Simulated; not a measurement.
**Response to strain in SnTe**

The reference is SnTe in the rock salt structure (space group Fm-3m, No. 225; a = 6.370 Å). Axes: x, y, z lie along the cube axes.

Strains are applied to the cell and any free atomic positions relax; under biaxial strain the out-of-plane vector relaxes too.

Level of theory: r2SCAN, PAW, cutoff 500 eV, no spin-orbit coupling.

Notes on the quantities. energy relative to the base: free energy F.

```json
[
 {"case": "base", "band gap": "0.13 eV", "volume per atom": "32.31 Å³", "energy relative to the base": "0 meV/atom", "space group": "Fm-3m (No. 225)"},
 {"case": "biaxial strain −2.20 %, plane normal [001], relaxed out of plane", "band gap": "zero", "volume per atom": "30.94 Å³", "energy relative to the base": "+14 meV/atom", "space group": "I4/mmm (No. 139)"},
 {"case": "biaxial strain +0.92 %, plane normal [111], relaxed out of plane", "band gap": "zero", "volume per atom": "32.62 Å³", "energy relative to the base": "+1.2 meV/atom", "space group": "R-3m (No. 166)"},
 {"case": "isotropic strain −1.05 %", "band gap": "zero", "volume per atom": "31.31 Å³", "energy relative to the base": "+4.6 meV/atom", "space group": "Fm-3m (No. 225)"},
 {"case": "isotropic strain +0.17 %", "band gap": "0.15 eV", "volume per atom": "32.48 Å³", "energy relative to the base": "+0.1 meV/atom", "space group": "Fm-3m (No. 225)"},
 {"case": "isotropic strain +1.05 %", "band gap": "0.23 eV", "volume per atom": "33.34 Å³", "energy relative to the base": "+4.3 meV/atom", "space group": "Fm-3m (No. 225)"},
 {"case": "isotropic strain +5.85 %", "band gap": "0.57 eV", "volume per atom": "38.32 Å³", "energy relative to the base": "+113 meV/atom", "space group": "Fm-3m (No. 225)"},
 {"case": "uniaxial strain ε_yy = −2.98 %", "band gap": "zero", "volume per atom": "31.35 Å³", "energy relative to the base": "+13 meV/atom", "space group": "I4/mmm (No. 139)"},
 {"case": "uniaxial strain ε_yy = +3.70 %", "band gap": "0.14 eV", "volume per atom": "33.51 Å³", "energy relative to the base": "+15 meV/atom", "space group": "I4/mmm (No. 139)"},
 {"case": "uniaxial strain ε_zz = +0.88 %", "band gap": "0.15 eV", "volume per atom": "32.60 Å³", "energy relative to the base": "+1.0 meV/atom", "space group": "I4/mmm (No. 139)"}
]
```

With Te present, leaving out spin-orbit coupling can change the band edges. No phonon test of stability was made. The final runs are not spin-polarised. Gaps under 0.05 eV, about the width of the smearing, are given as zero. The zero or small gap of SnTe can change with the level of theory.
